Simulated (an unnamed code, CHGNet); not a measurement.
Antifluorite Na2Te: lattice parameter a by level of theory

No measured value is used here.

| level (code) | value (Å) |
|---|---|
| CHGNet 0.3.0 | 7.355 |
| CHGNet-r²SCAN | 7.310 |
| LDA (unnamed code) | 7.112 |
| PBE-D3(BJ) (unnamed code) | 7.175 |
| r²SCAN+rVV10 (unnamed code) | 7.239 |

Cutoffs differ between the levels. The unnamed code's density-functional and Hartree–Fock values are scalar-relativistic unless marked +SOC, with PAW data made under PBE.

Machine-learned potentials (CHGNet 0.3.0, CHGNet-r²SCAN) are trained on DFT data: a solid inside that data is no test of them.

The unnamed code is a quantum-chemistry and plane-wave program.
